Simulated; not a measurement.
**Step by step: formation energy of LiTaO3 (R3c) from the elements**

We look at the formation energy of LiTaO3 (R3c) from the elements. Reaction: Ta (bcc) + Li (bcc) + 3/2 O2 (gas) → LiTaO3 (R3c). Negative: the products are lower in energy. The value is per atom of the solid.

LiTaO3 (R3c), 10 atoms in the cell. Conventional cell: a = b = 5.1907 Å, c = 13.9144 Å, α = β = 90.00°, γ = 120.00°.

Setting: static, neutral cells (PAW) whose structures rest at the PBE level. The program runs with its PAW set soft_1. Other levels take these structures. The lattices are those relaxed with PBE, so at other levels the solids can be strained, which adds to the spread. A dispersion term (D3(BJ), or D4 for r2SCAN) was computed beside these levels and is taken off wherever the name lacks it. Space groups of crystals are read within 0.01 Å. The runs are scalar-relativistic, without spin-orbit coupling.

Total energies of the cells in eV, at zero smearing width. They compare only within one column; the weights balance every element.

```tsv
cell	atoms	weight	r2SCAN	r2SCAN+D4
LiTaO3 (R3c)	10	+1	-23726.01504	-23726.58319
Ta (bcc)	1	−2	-9945.17116	-9945.26758
Li (bcc)	1	−2	-205.13303	-205.14016
O2 (gas)	2	−3	-1131.97288	-1131.97467
```

r2SCAN: (-23726.01504) − 2 × (-9945.17116) − 2 × (-205.13303) − 3 × (-1131.97288) = -29.488 eV; dividing by 10 atoms gives -2.95 eV/atom.

r2SCAN+D4: (-23726.58319) − 2 × (-9945.26758) − 2 × (-205.14016) − 3 × (-1131.97467) = -29.844 eV; dividing by 10 atoms gives -2.98 eV/atom.

What follows from the r2SCAN value: A formula unit of LiTaO3 has 5 atoms, so it forms with -2.9488 × 5 = -14.744 eV, or -1422.6 kJ/mol at 96.485 kJ/mol per eV.
